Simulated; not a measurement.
Take ZrS₂ in the CdI2 type structure (space group P-3m1, No. 164; layered, stacked along the Cartesian z axis) as the base.

```
CELL_PARAMETERS angstrom
      3.63482     0.00000     0.00000
     -1.81741     3.14785     0.00000
      0.00000     0.00000     5.71960
ATOMIC_POSITIONS crystal
  Zr 0.00000 0.00000 0.00000
  S  0.33333 0.66667 0.25534
  S  0.66667 0.33333 0.74466
```

Cartesian axes are those of the cell as printed.

The values are results of PBE-D3(BJ), without spin-orbit coupling, not measurements.

Strains are applied to the cell and any free atomic positions relax.

One change was made to it. Results:

```tsv
quantity	base	after
energy relative to the base (free energy F)	0 meV/atom	+0.3 meV/atom
band gap	0.66 eV	0.60 eV
gap character	indirect, Γ → L	indirect, Γ → L
largest internal atomic displacement	–	0.012 Å
```

**Question.** What was done to the base?
A) uniaxial strain ε_zz = −1.00 %
B) uniaxial strain ε_zz = +2.50 %
C) uniaxial strain ε_zz = +1.00 %
D) uniaxial strain ε_zz = −3.00 %

**Answer.** A, uniaxial strain ε_zz = −1.00 %. For comparison, the band gap in the other runs: uniaxial strain ε_zz = +2.50 % gives 0.79 eV; uniaxial strain ε_zz = −3.00 % gives 0.49 eV; uniaxial strain ε_zz = +1.00 % gives 0.71 eV.

Semilocal Kohn–Sham gaps tend to fall short of experiment. No phonon test of stability was made.
